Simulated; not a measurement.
Results of PBEsol (plane waves, PAW) for SiO2 (P4₃2₁2, No. 96).

Numerical settings: plane-wave cutoff 520 eV, 8×8×6 k mesh (along the axes of the cell as run), Fermi–Dirac smearing 0.01 eV, scalar-relativistic PAW data made under PBE.

Cell (relaxed at this level):

```cif
data_O8Si4
_chemical_formula_sum 'Si4 O8'
_space_group_name_H-M_alt 'P 1'
_space_group_IT_number 1
_cell_length_a 5.03177
_cell_length_b 5.03177
_cell_length_c 7.01649
_cell_angle_alpha 90.000
_cell_angle_beta 90.000
_cell_angle_gamma 90.000
loop_
_space_group_symop_operation_xyz
  'x, y, z'
loop_
_atom_site_label
_atom_site_type_symbol
_atom_site_fract_x
_atom_site_fract_y
_atom_site_fract_z
_atom_site_occupancy
Si1 Si 0.20244 0.20244 0.00000 1
Si2 Si 0.29756 0.70244 0.75000 1
Si3 Si 0.79756 0.79756 0.50000 1
Si4 Si 0.70244 0.29756 0.25000 1
O1 O 0.60086 0.73979 0.67780 1
O2 O 0.76021 0.10086 0.42780 1
O3 O 0.39914 0.26021 0.17780 1
O4 O 0.23979 0.89914 0.92780 1
O5 O 0.10086 0.76021 0.57220 1
O6 O 0.26021 0.39914 0.82220 1
O7 O 0.89914 0.23979 0.07220 1
O8 O 0.73979 0.60086 0.32220 1
```

Problem. Estimate the band gap that the calculation returns.

Solution. 
band gap: 5.57 eV (on the SCF k mesh)
